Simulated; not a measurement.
A 64-atom cell of Na vacancy + 1 H in rock-salt NaCl, charge 0, off equilibrium (a step of a relaxation). Computed with PBE, PAW (plane waves to 420 eV). 2×2×2 shifted k-points, no spin polarisation. The relaxation began from host sites, with small random moves. Other starts of this defect can end lower.

```
64
Lattice="11.395 0.000 0.000 0.000 11.395 0.000 0.000 0.000 11.395" Properties=species:S:1:pos:R:3 pbc="T T T"
Na    -0.004     3.007     2.817
Na     3.006    -0.002     2.812
Na     2.825     2.833    -0.018
Cl    -0.029     0.035     2.692
Cl    -0.008     2.896     0.075
Cl     2.878     0.007     0.061
Cl     2.814     2.816     2.863
Na     0.008     0.004     5.837
Na    -0.005     2.797     8.595
Na     2.806     0.006     8.619
Na     2.860     2.857     5.708
Cl     0.010     0.009     8.479
Cl    -0.001     2.814     5.639
Cl     2.816    -0.001     5.640
Cl     2.861     2.867     8.526
Na    -0.008     5.688     0.003
Na     0.000     8.392     2.814
Na     2.845     5.701     2.841
Na     2.834     8.573    -0.028
Cl    -0.002     5.703     2.873
Cl    -0.003     8.515     0.066
Cl     2.856     5.702     0.015
Cl     2.818     8.580     2.864
Na     0.002     5.705     5.702
Na     0.004     8.594     8.607
Na     2.853     5.700     8.549
Na     2.862     8.537     5.712
Cl     0.001     5.697     8.528
Cl     0.001     8.591     5.644
Cl     2.843     5.699     5.684
Cl     2.862     8.531     8.522
Na     5.697     0.000     0.004
Na     5.704     2.849     2.844
Na     8.398     0.003     2.811
Na     8.573     2.829    -0.017
Cl     5.702     0.001     2.858
Cl     5.703     2.857     0.014
Cl     8.526     0.009     0.062
Cl     8.568     2.820     2.876
Na     5.697     0.000     5.705
Na     5.694     2.849     8.556
Na     8.591    -0.002     8.601
Na     8.539     2.859     5.718
Cl     5.699     0.002     8.524
Cl     5.696     2.844     5.684
Cl     8.590     0.000     5.649
Cl     8.534     2.862     8.525
Na     5.700     5.697    -0.009
Na     5.694     8.552     2.845
Na     8.548     5.701     2.840
Na     8.576     8.573    -0.007
Cl     5.697     5.700     2.859
Cl     5.701     8.541     0.012
Cl     8.528     5.704     0.010
Cl     8.573     8.578     2.866
Na     5.700     5.692     5.703
Na     5.702     8.547     8.555
Na     8.554     5.699     8.552
Na     8.531     8.536     5.717
Cl     5.696     5.698     8.537
Cl     5.699     8.553     5.684
Cl     8.550     5.700     5.689
Cl     8.532     8.536     8.525
H     -0.036     0.032     1.358
```

Which atoms (counted from 1) feel the largest forces, and how much energy is released by the end of this relaxation?


```tsv
atom	Fx	Fy	Fz	size (eV/Å)
Cl4	0.03	-0.04	-0.80	0.81
H64	0.00	0.00	0.52	0.52
Na8	0.00	-0.01	0.18	0.18
```
Relaxation lowers the energy by 0.19 eV.
